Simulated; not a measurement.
Consider this model of amorphous Si28O62 on 4H silicon carbide (0001). Atoms 1 to 160 are the crystal's; the lateral cell is the crystal's, and c was relaxed.

```
CELL_PARAMETERS angstrom
     12.37635     0.00000     0.00000
      0.00000    10.71824     0.00000
      0.00000     0.00000    23.36748
ATOMIC_POSITIONS crystal
  C  0.99763 0.17419 0.00798
  C  0.10985 0.41154 0.01238
  C  0.99350 0.66934 0.01274
  C  0.12483 0.91431 0.01547
  C  0.24099 0.16750 0.01270
  C  0.35977 0.42451 0.00253
  C  0.23993 0.66498 0.01197
  C  0.37259 0.92237 0.01492
  C  0.49332 0.17082 0.02001
  C  0.61789 0.41998 0.01820
  C  0.49552 0.66688 0.00913
  C  0.60924 0.92503 0.00443
  C  0.74715 0.17396 0.00543
  C  0.86797 0.42096 0.02124
  C  0.73915 0.66813 0.00809
  C  0.86897 0.91869 0.00631
  C  0.99586 0.00043 0.11551
  C  0.11866 0.24994 0.12171
  C  0.99380 0.50059 0.12096
  C  0.11999 0.74938 0.12130
  C  0.24644 0.00041 0.12100
  C  0.37004 0.25367 0.11705
  C  0.24156 0.49867 0.11832
  C  0.36907 0.74945 0.11776
  C  0.49576 0.00126 0.12286
  C  0.62154 0.25066 0.11822
  C  0.49165 0.49970 0.11705
  C  0.61771 0.75248 0.11717
  C  0.74373 0.00112 0.11412
  C  0.87012 0.24965 0.11929
  C  0.74368 0.50182 0.12032
  C  0.86693 0.75194 0.11753
  C  0.11921 0.08254 0.22795
  C  0.99479 0.33344 0.22844
  C  0.11983 0.58290 0.22858
  C  0.99463 0.83386 0.22698
  C  0.37067 0.08429 0.22760
  C  0.24561 0.33319 0.22782
  C  0.36935 0.58236 0.22621
  C  0.24560 0.83284 0.22764
  C  0.62218 0.08332 0.22691
  C  0.49611 0.33320 0.22607
  C  0.61982 0.58368 0.22618
  C  0.49480 0.83231 0.22737
  C  0.87013 0.08239 0.22652
  C  0.74589 0.33378 0.22745
  C  0.86991 0.58492 0.22783
  C  0.74453 0.83403 0.22611
  C  0.99511 0.99925 0.33633
  C  0.12144 0.25043 0.33669
  C  0.99474 0.50016 0.33643
  C  0.12071 0.75048 0.33594
  C  0.24548 0.99950 0.33491
  C  0.37252 0.24956 0.33475
  C  0.24579 0.50032 0.33541
  C  0.37078 0.74827 0.33419
  C  0.49739 0.99922 0.33431
  C  0.62107 0.24924 0.33395
  C  0.49667 0.49962 0.33353
  C  0.62205 0.74823 0.33469
  C  0.74604 0.99804 0.33572
  C  0.87082 0.25007 0.33581
  C  0.74693 0.49991 0.33610
  C  0.87091 0.75075 0.33585
  C  0.99722 0.16715 0.44427
  C  0.12080 0.42004 0.44591
  C  0.99714 0.66693 0.44323
  C  0.12166 0.91768 0.44620
  C  0.24997 0.16645 0.44399
  C  0.37301 0.41659 0.44044
  C  0.24690 0.66626 0.44549
  C  0.37264 0.91544 0.43886
  C  0.49918 0.16476 0.44451
  C  0.62239 0.41473 0.44158
  C  0.49636 0.66570 0.44178
  C  0.62000 0.91003 0.44477
  C  0.74586 0.16446 0.44074
  C  0.87273 0.41487 0.45093
  C  0.74901 0.66637 0.44570
  C  0.87046 0.91657 0.44835
  Si 0.99641 0.00474 0.03130
  Si 0.12384 0.24638 0.04016
  Si 0.99195 0.50949 0.03711
  Si 0.11267 0.74714 0.03946
  Si 0.24570 0.00947 0.03842
  Si 0.36171 0.25149 0.02932
  Si 0.23704 0.49774 0.03630
  Si 0.36641 0.75212 0.03549
  Si 0.49337 0.00633 0.04337
  Si 0.62115 0.25291 0.03413
  Si 0.48985 0.50005 0.03376
  Si 0.61706 0.76033 0.03502
  Si 0.74140 0.00375 0.02945
  Si 0.87141 0.25339 0.03735
  Si 0.74321 0.50298 0.03756
  Si 0.87459 0.75149 0.03424
  Si 0.11989 0.08280 0.14524
  Si 0.99461 0.33445 0.14593
  Si 0.11802 0.58333 0.14630
  Si 0.99384 0.83388 0.14378
  Si 0.36944 0.08714 0.14537
  Si 0.24488 0.33274 0.14507
  Si 0.36744 0.58236 0.14378
  Si 0.24446 0.83390 0.14537
  Si 0.62219 0.08471 0.14486
  Si 0.49464 0.33338 0.14333
  Si 0.61769 0.58444 0.14338
  Si 0.49359 0.83300 0.14547
  Si 0.86998 0.08208 0.14289
  Si 0.74532 0.33447 0.14503
  Si 0.86931 0.58562 0.14514
  Si 0.74366 0.83532 0.14311
  Si 0.99454 0.99925 0.25325
  Si 0.12031 0.24998 0.25281
  Si 0.99423 0.50033 0.25371
  Si 0.12021 0.75044 0.25332
  Si 0.24525 0.99979 0.25265
  Si 0.37158 0.25030 0.25261
  Si 0.24489 0.50001 0.25318
  Si 0.36986 0.74856 0.25278
  Si 0.49646 0.00010 0.25233
  Si 0.62071 0.25002 0.25229
  Si 0.49541 0.49983 0.25181
  Si 0.62054 0.74967 0.25267
  Si 0.74574 0.99896 0.25315
  Si 0.87024 0.24985 0.25289
  Si 0.74558 0.50086 0.25310
  Si 0.86958 0.75145 0.25323
  Si 0.99505 0.16559 0.36009
  Si 0.12034 0.41985 0.36112
  Si 0.99561 0.66731 0.36233
  Si 0.12059 0.91666 0.36247
  Si 0.24880 0.16557 0.35981
  Si 0.37221 0.41696 0.35988
  Si 0.24614 0.66706 0.36217
  Si 0.37212 0.91533 0.35910
  Si 0.49767 0.16540 0.36121
  Si 0.62141 0.41553 0.36037
  Si 0.49646 0.66616 0.36044
  Si 0.62072 0.91315 0.36175
  Si 0.74515 0.16540 0.35996
  Si 0.87101 0.41654 0.36373
  Si 0.74698 0.66685 0.36300
  Si 0.87048 0.91574 0.36364
  Si 0.99715 0.00100 0.47264
  Si 0.12421 0.25168 0.45358
  Si 0.99756 0.50581 0.47553
  Si 0.12153 0.74945 0.47102
  Si 0.25078 0.99734 0.46716
  Si 0.37679 0.25286 0.46827
  Si 0.25080 0.49885 0.46902
  Si 0.37321 0.75062 0.46792
  Si 0.49594 0.99653 0.46848
  Si 0.62380 0.25047 0.46847
  Si 0.49705 0.49920 0.46587
  Si 0.62076 0.74258 0.47251
  Si 0.74067 0.99805 0.46851
  Si 0.86924 0.24431 0.46741
  Si 0.74425 0.49941 0.47121
  Si 0.87455 0.74769 0.47377
  Si 0.07952 0.76550 0.70163
  Si 0.01277 0.25774 0.93605
  Si 0.87600 0.74414 0.83235
  Si 0.61558 0.13363 0.84610
  Si 0.14362 0.17364 0.62968
  Si 0.98857 0.94550 0.74942
  Si 0.37556 0.91471 0.56336
  Si 0.61322 0.56562 0.56679
  Si 0.25723 0.94069 0.66948
  Si 0.52830 0.93749 0.93394
  Si 0.95569 0.07332 0.56801
  Si 0.78311 0.18800 0.92675
  Si 0.26944 0.17235 0.73693
  Si 0.12858 0.90432 0.89584
  Si 0.31796 0.48849 0.69368
  Si 0.49717 0.67985 0.88537
  Si 0.73201 0.15341 0.56791
  Si 0.00668 0.67819 0.57362
  Si 0.56666 0.48369 0.69665
  Si 0.81759 0.02634 0.66516
  Si 0.51612 0.21185 0.73692
  Si 0.28075 0.56285 0.90359
  Si 0.10135 0.65485 0.82579
  Si 0.63387 0.96054 0.74455
  Si 0.13374 0.12193 0.83293
  Si 0.88129 0.92514 0.92704
  Si 0.64670 0.67757 0.78355
  Si 0.29880 0.35814 0.57466
  O  0.97194 0.63999 0.84071
  O  0.91063 0.04448 0.71300
  O  0.38312 0.27047 0.53838
  O  0.11015 0.74837 0.54216
  O  0.57706 0.32993 0.70434
  O  0.06304 0.04711 0.78360
  O  0.89527 0.74064 0.54502
  O  0.72526 0.93984 0.69368
  O  0.88666 0.97682 0.60817
  O  0.88522 0.28376 0.91754
  O  0.72577 0.50256 0.54160
  O  0.51116 0.62518 0.95027
  O  0.64601 0.56486 0.73685
  O  0.26996 0.98988 0.53681
  O  0.19964 0.01626 0.86772
  O  0.86073 0.19353 0.54093
  O  0.17249 0.88696 0.95980
  O  0.06398 0.20816 0.87548
  O  0.50622 0.50244 0.53642
  O  0.53087 0.82669 0.88610
  O  0.25724 0.48062 0.53902
  O  0.33607 0.44152 0.93887
  O  0.17142 0.02505 0.63211
  O  0.18295 0.54882 0.85346
  O  0.59984 0.81504 0.75936
  O  0.54963 0.06334 0.89660
  O  0.57629 0.62311 0.83666
  O  0.44285 0.52628 0.71178
  O  0.67518 0.03043 0.80327
  O  0.18073 0.23026 0.69097
  O  0.73065 0.64809 0.95219
  O  0.39917 0.93526 0.95422
  O  0.14050 0.78946 0.85119
  O  0.54938 0.06735 0.71680
  O  0.81261 0.04622 0.90526
  O  0.60348 0.53266 0.63320
  O  0.48374 0.98653 0.53954
  O  0.22822 0.65768 0.95034
  O  0.37494 0.63755 0.86699
  O  0.00404 0.95046 0.90380
  O  0.37444 0.77085 0.53879
  O  0.69434 0.23216 0.87885
  O  0.77319 0.68568 0.80005
  O  0.91518 0.86141 0.79193
  O  0.01699 0.17252 0.60988
  O  0.01987 0.69777 0.64335
  O  0.75295 0.14939 0.63649
  O  0.28356 0.02105 0.72693
  O  0.53699 0.21873 0.80560
  O  0.08602 0.38493 0.95131
  O  0.83821 0.80312 0.89294
  O  0.61734 0.71298 0.54350
  O  0.38690 0.23532 0.72553
  O  0.20242 0.80619 0.68094
  O  0.64432 0.24822 0.54075
  O  0.19440 0.26264 0.57989
  O  0.34699 0.40417 0.63440
  O  0.10042 0.66518 0.75423
  O  0.22373 0.20686 0.79947
  O  0.36773 0.91888 0.63244
  O  0.71948 0.01570 0.53893
  O  0.00529 0.53206 0.54677
```

Computed with PBE, scalar-relativistic without spin-orbit coupling (plane waves to 420 eV, PAW).

The film was packed at random, melted and quenched on the CHGNet potential while the crystal's atoms were held, annealed with the faces free, and all was then relaxed with DFT. O atoms were pushed apart under 1.9 Å during the dynamics, to hinder bonds among them. The hot cell started wider than the set density and was brought back towards it in steps. It is the lowest in DFT energy of 8 quenches. It is a model cell: composition and starting density were chosen by hand. No dispersion term was used.

Cut-offs for bonds: C-C 1.78 Å, C-Si 2.19 Å, C-O 1.70 Å, Si-Si 2.60 Å, Si-O 1.96 Å, O-O 1.58 Å. Two cations that share two anions don't count as bonded, nor two that share one unless they lie closer than C-C 1.63 Å, C-Si 2.00 Å, Si-Si 2.38 Å.

Task: Which bonds join crystal and film, and how many per nm² of interface (two interfaces a cell)?

Result: Si-O: 14 (5.3 per nm²), C-O: 7 (2.6 per nm²), C-Si: 4 (1.5 per nm²), Si-Si: 1 (0.4 per nm²).

Task: Give the coordination and bond lengths of the film's atoms.

Result: 
```yaml
Mean coordination of Si: 3.93 (1 with 2, 27 with 4)
Mean coordination of O: 2.00 (1 with 1, 60 with 2, 1 with 3)
Mean Si-O bond: 1.645 Å (spread 0.033 Å)
Mean Si-Si bond: 2.470 Å (spread 0.039 Å)
Bond angle at Si: mean 109.3°, spread 6.6°
Bond angle at O: mean 131.9°, spread 12.9°
```

Task: How many Si atoms have 0, 1, 2, 3 and 4 or more oxygen neighbours?

Result: 0: 66, 1: 14, 2: 1, 3: 7, 4: 20.
